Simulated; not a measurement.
Consider BaTe in the rock salt structure (space group Fm-3m, No. 225; a = 6.941 Å). Axes: x, y, z lie along the cube axes.

Modification: biaxial strain −4.42 %, plane normal [110], relaxed out of plane (Cartesian); in-plane vectors clamped, the third vector and the atoms free.

Levels (PAW): PBEsol (420 eV, scalar-relativistic without spin-orbit coupling); r2SCAN (500 eV, scalar-relativistic without spin-orbit coupling); HSE06 (420 eV, scalar-relativistic without spin-orbit coupling).

At the geometry relaxed with PBEsol, these levels gave the following band gaps, in shuffled order: (a) 1.97 eV, (b) 1.22 eV, (c) 1.65 eV.

Problem. Match each gap to its level.

Solution. (a) HSE06; (b) PBEsol; (c) r2SCAN.

Single points use the geometry relaxed with PBEsol. HSE06 was sampled on its mesh, a few special points and the semilocal edge points, so its gap is an upper bound. Spin-orbit coupling, missing from the scalar runs, can matter with Te. Stability against distortions was not tested.
